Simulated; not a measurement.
Migration barriers: interstitial Na in BeS (F-43m), charge state +1

System: interstitial Na in BeS (F-43m) (charge state +1). The numbers are results of PBE, PAW (plane waves to 420 eV), not measurements.

Cell of 64 host sites held at the relaxed PBE lattice; a 2×2×2 k-point mesh shifted by half a step; Fermi-Dirac width 0.01 eV, spin-restricted; finite-size errors left in. Energies are static. The charge state is imposed; whether it is stable for some Fermi level was not computed. Sites that were not tried may lie lower.

```csv
Route,Start site over the lowest site run (eV),Hop (Å),Forward barrier (eV),Backward barrier (eV),Neighbours at the start,Neighbours at the saddle,Saddle order
one Na atom jumps by itself,0.00,2.11,1.38,0.62,4 Be at 2.32; 6 S at 2.51 Å,"3 Be at 2.42; 3 S at 2.29, S at 2.88 Å","not checked, on a symmetry element"
```

Paths come from climbing-image nudged elastic band runs.  A band can be held on a symmetry element, so unchecked saddle points there may be too high. A further band (one Na atom jumps by itself, 3.45 Å) gave 1.32 eV forward on its own sampling, 1.32 eV above the lowest site run, but a shoulder points to a second hump between its images, so it is not taken as a result. A further band (one Na atom jumps by itself, 3.44 Å) gave 0.55 eV forward on its own sampling, 1.32 eV above the lowest site run, but the program raised a warning about an end point of the band, so it is not taken as a result.
